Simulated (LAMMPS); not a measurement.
Atomistic model of a symmetric tilt boundary about [11-2] in Pt (fcc), boundary plane (5-12) of one grain on (-152) of the other.

All values are model results, not measurements: classical force field (static), pair style eam, the elements' _u3.eam files (universal-3 set of Foiles, Baskes and Daw), run in LAMMPS.

The boundary energy (lowest found) is 0.779 J/m² and the excess volume is 0.16 Å. The Σ is 5 and the rotation about the axis is 101.5 °. The disorientation (full cubic symmetry) is 36.87 ° and the largest excess energy of an atom is 0.27 eV. The lattice constant at 0 K is 3.920 Å. The cost is very roughly 30 core-seconds.

Potential: the _u3.eam files of the LAMMPS distribution; the Cu file's header cites Foiles et al, Phys Rev B, 33, 7983 (1986).
